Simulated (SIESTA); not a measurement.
Troubleshooting SIESTA: a failed run on Cs2IrCl6 (Fm-3m, 9 atoms in the cell). The aim is a self-consistent single point with DFT, GGA PBEsol, numerical atomic orbitals DZP, PseudoDojo PBEsol standard norm-conserving potentials (rewritten from UPF to PSML).

Cell that was meant: a = 7.2810 Å, b = 7.2810 Å, c = 7.2810 Å, α = 60.00°, β = 60.00°, γ = 60.00°.

Part of the input:

```
  9 +0.00
%endblock DM.InitSpin

MaxSCFIterations             4
SCF.Mixer.Method             Broyden
SCF.Mixer.Weight             0.1
SCF.Mixer.History            8
```

Output (repeated stretches shortened):

```
        iscf     Eharris(eV)        E_KS(eV)     FreeEng(eV)     dDmax    Ef(eV) dHmax(eV)
   scf:    1    -7001.088129    -7046.123700    -7046.304930  0.721600 -2.046671 34.488974
     spin moment: {S} , |S| = {        0.0        0.0    0.96002 }     0.96002
   scf:    2    -7077.112712    -7063.442738    -7063.626037  0.143508 -3.770193 20.434528
     spin moment: {S} , |S| = {        0.0        0.0    0.95739 }     0.95739
   scf:    3    -7071.179590    -7072.048904    -7072.242052  0.234971 -5.834817  2.098766
     spin moment: {S} , |S| = {        0.0        0.0    0.85557 }     0.85557
   scf:    4    -7069.593410    -7071.630631    -7071.819814  0.065582 -5.220566  6.530485
     spin moment: {S} , |S| = {        0.0        0.0    0.90063 }     0.90063
SCF_NOT_CONV: SCF did not converge in maximum number of steps (required).
SCF_NOT_CONV: SCF did not converge in maximum number of steps (required).
Geom step, scf iteration, dDmax, dHmax:    0     4      0.065582     0.479982
Geom step, scf iteration, dDmax, dHmax:    0     4      0.065582     0.479982

ABNORMAL_TERMINATION
ABNORMAL_TERMINATION
Stopping Program from Node:    0
Stopping Program from Node:    0
```

Q: Find the mistake and give the fix.

A: The fault is an iteration limit that is too low. The loop is cut before its threshold is met, so whatever is printed at the end is not self-consistent. To fix it, raise the limit, or leave it to the default. The run ended unconverged after 4 iterations.

The sound input it was made from differs as follows (other fixes are possible):
```diff
-MaxSCFIterations             4
+MaxSCFIterations             150
```

With that input, the run converged in 32 iterations: free energy E − TS -7072.7495 eV; Fermi level (on the code's own zero) -5.76 eV; pressure -1.33 GPa; largest force (vector length) 0.077 eV/Å; size of the cell's spin moment 0.54 μB (DFT, GGA PBEsol, numerical atomic orbitals DZP, PseudoDojo PBEsol standard norm-conserving potentials (rewritten from UPF to PSML)).

On the sound input: the starting cell comes from a database of computed structures (which also holds hypothetical and non-ambient phases and stackings), without a prior relaxation at this level. With one magnetic atom in the cell only a parallel order is possible. The run used Fermi–Dirac smearing of 100 meV and no spin–orbit coupling. Low-spin Ir(IV) has one unpaired electron, and such broad smearing can partly quench its moment, so the fractional spin moment is not to be taken as the ground state's. Values carry the incompleteness of an atom-centred basis.
